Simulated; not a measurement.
LiH under a change: H on a Li site (antisite), symmetric start

Base system: a 16-atom supercell of LiH in the rock salt structure (space group Fm-3m, No. 225; a = 4.0071 Å) at its relaxed geometry.

One thing is altered: a neutral H on a Li site (antisite), symmetric start, atoms relaxed at fixed cell.

The values are results of PBE, PAW, 420 eV (no spin-orbit coupling), not measurements. Settings: 5×5×5 k-points, 0.01 eV Fermi–Dirac smearing.

The pressure goes from zero to -2.4 GPa and the energy gained by relaxation amounts to 0.01 eV. The largest displacement of a host atom from its site in the perfect cell comes out as 0.03 Å and the mean distance from the defect site to its nearest host atoms drops by 0.03 Å (2.00 Å → 1.97 Å).

The cell is small, so the values are those of an ordered compound at a high defect concentration; dilute-limit values will differ. The defect started on the symmetric site and kept its symmetry, so it may sit on a saddle. Starting moments died away, wholly or in part, for H on a Li site (antisite); another magnetic solution may exist. The defect cell is spin-polarised and ends with 0.0 μB.
